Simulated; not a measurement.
## PbSe: carrier doping

The reference is PbSe in the rock salt structure (space group Fm-3m, No. 225; a = 6.2177 Å).

Carriers are added at fixed cell with a uniform background; the Fermi–Dirac width is that of 300 K.

Computed with DFT with PBE, PAW potentials and a 420 eV plane-wave cutoff, scalar-relativistic without spin-orbit coupling, earlier PAW set.

Notes on the quantities. Fermi level from band edge: Fermi level relative to the doped band's edge (positive inside the band; to 0.05 eV).

```tsv
variant	Fermi level from band edge	gap between the host's bands
undoped	–	0.44 eV
electrons 5.0×10^20 cm⁻³	+0.40 eV	0.43 eV
electrons 7.0×10^20 cm⁻³	+0.45 eV	0.43 eV
electrons 1.0×10^21 cm⁻³	+0.50 eV	0.42 eV
electrons 2.0×10^21 cm⁻³	+0.70 eV	0.41 eV
holes 5.0×10^20 cm⁻³	+0.30 eV	0.45 eV
holes 7.0×10^20 cm⁻³	+0.35 eV	0.46 eV
holes 1.0×10^21 cm⁻³	+0.35 eV	0.47 eV
holes 2.0×10^21 cm⁻³	+0.45 eV	0.49 eV
```

Charged cell with a jellium background: band edges are those of the host's band count, energies are not comparable with the neutral cell, and many-body gap narrowing is missing. Spin-orbit coupling, missing from the scalar runs, can matter with Pb. Stability against distortions was not tested.
